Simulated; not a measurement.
# ZrSe2 (1×1) on GaSe (1×1), started at parallel, shifted by (2/3,1/3) (ZrSe2 octahedral (1T); with Se of the lower layer towards Se of the upper; facing atoms over hollows or bridges; layers strained to one cell)

Values marked by level come from PBE+D3(BJ) (plane waves to 420 eV, PAW); PBE+D3(BJ) with spin-orbit coupling (plane waves to 420 eV, PAW); HSE06 (plane waves to 420 eV, PAW). Geometries and values that name no level are of the first. Values not marked SOC have no spin–orbit coupling; PBE gaps are too small against experiment. Its k-point mesh 9×9×1, Fermi–Dirac width 0.01 eV. HSE06 ran on meshes of its own (9×9×1); its edges and gaps are taken over the mesh and over extra points off it, mostly where PBE has its edges. A dipole correction is on.

- gap between facing atomic planes = 3.12 Å
- step of the vacuum level across the stack (top less bottom) = +0.04 eV
- in-plane strain of ZrSe2 against the same sheet relaxed alone = +0.4 %
- interaction energy of the frozen layers = -20.9 meV/Å²
- interaction energy without the D3 term at this geometry = +3.4 meV/Å²
- PBE gap over the mesh and listed points off it = 0.43 eV, indirect (lowest direct gap 1.13 eV)
- valence and conduction edges under the vacuum level of the lower face = 5.55 and 5.11 eV
- HSE06 gap at the same geometry = 1.09 eV
- PBE+SOC gap at the same geometry = 0.28 eV
- valence and conduction offsets, upper less lower, from the shift of the potential inside the sheets = +0.31 and -1.30 eV
- pair of offsets from the separate layers' vacuum levels = +0.27 and -1.34 eV
- alignment of the rigid sheets, which mixing between the layers can blur = type I (straddling)

```yaml
crystal:
  lattice:
    - [3.77091, 0.00000, 0.00000]
    - [-1.88546, 3.26571, 0.00000]
    - [0.00000, 0.00000, 29.06000]
  atoms:
    - { symbol: Se, position: [0.66667, 0.33333, 0.30927] }
    - { symbol: Ga, position: [0.33333, 0.66667, 0.34990] }
    - { symbol: Ga, position: [0.33333, 0.66667, 0.43407] }
    - { symbol: Se, position: [0.66667, 0.33333, 0.47464] }
    - { symbol: Se, position: [0.33333, 0.66667, 0.58184] }
    - { symbol: Zr, position: [0.66667, 0.33333, 0.63632] }
    - { symbol: Se, position: [0.00000, 0.00000, 0.69091] }
```
